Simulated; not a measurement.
```yaml
crystal:
  lattice:
    - [-0.20722, 4.65139, 4.99472]
    - [-0.29630, -4.78353, 5.12092]
    - [5.25576, -4.66751, -0.20166]
  atoms:
    - { symbol: Zr, position: [0.21397, 0.96253, 0.04940] }
    - { symbol: Si, position: [0.75198, 0.48389, 0.05803] }
    - { symbol: Hf, position: [0.21894, 0.51681, 0.97253] }
    - { symbol: Hf, position: [0.67120, 0.06190, 0.93533] }
    - { symbol: Hf, position: [0.75581, 0.00383, 0.46015] }
    - { symbol: Si, position: [0.16703, 0.51848, 0.39795] }
    - { symbol: Hf, position: [0.75306, 0.46295, 0.56034] }
    - { symbol: Si, position: [0.27333, 0.86556, 0.57714] }
    - { symbol: O, position: [0.37413, 0.96958, 0.39366] }
    - { symbol: O, position: [0.88924, 0.49665, 0.35099] }
    - { symbol: O, position: [0.24442, 0.61936, 0.61084] }
    - { symbol: O, position: [0.79416, 0.12942, 0.68953] }
    - { symbol: O, position: [0.58004, 0.35340, 0.15330] }
    - { symbol: O, position: [0.00582, 0.81151, 0.13944] }
    - { symbol: O, position: [0.12275, 0.29077, 0.87547] }
    - { symbol: O, position: [0.57479, 0.75529, 0.85716] }
    - { symbol: O, position: [0.85905, 0.68081, 0.66581] }
    - { symbol: O, position: [0.34252, 0.24692, 0.62477] }
    - { symbol: O, position: [0.97251, 0.03617, 0.34414] }
    - { symbol: O, position: [0.38740, 0.57221, 0.31184] }
    - { symbol: O, position: [0.18411, 0.85400, 0.79205] }
    - { symbol: O, position: [0.70913, 0.37018, 0.86958] }
    - { symbol: O, position: [0.56578, 0.93311, 0.16605] }
    - { symbol: O, position: [0.04082, 0.45665, 0.14451] }
```

The numbers are results of r2SCAN (plane waves to 500 eV, PAW), not measurements. Spin–orbit coupling is left out. Its k-point mesh 4×4×4, Fermi–Dirac width 0.01 eV.

Q: Give the composition and order of this alloy cell, and its volume and bond lengths.

A: A 24-atom cell of (Hf,Zr,Si)OO started in the polar orthorhombic (Pca2_1) structure, site fractions Hf 0.500, Zr 0.125, Si 0.375, short-range order -0.16 among the nearest mixed sites of the first mixed sublattice (0 is random, a negative value favours unlike neighbours), space group P1 at the end, its cell sheared by up to 6° against the end member's.
The volume per atom is 10.51 Å³ and the Hf–O bonds (within 1.22 times the sum of covalent radii) comes out as 2.155 Å on average, from 1.965 to 2.489 (27). The O–Si bonds (within 1.22 times the sum of covalent radii) is 1.774 Å on average, from 1.686 to 1.891 (16) and the O–Zr bonds (within 1.22 times the sum of covalent radii) is 2.172 Å on average, from 1.993 to 2.440 (7). The check of the structure type comes out as not passed: over a tenth of the atoms count other neighbours than the ideal type within 1.2 times their shortest bond (scaled by covalent radii), so no mixing enthalpy is given.
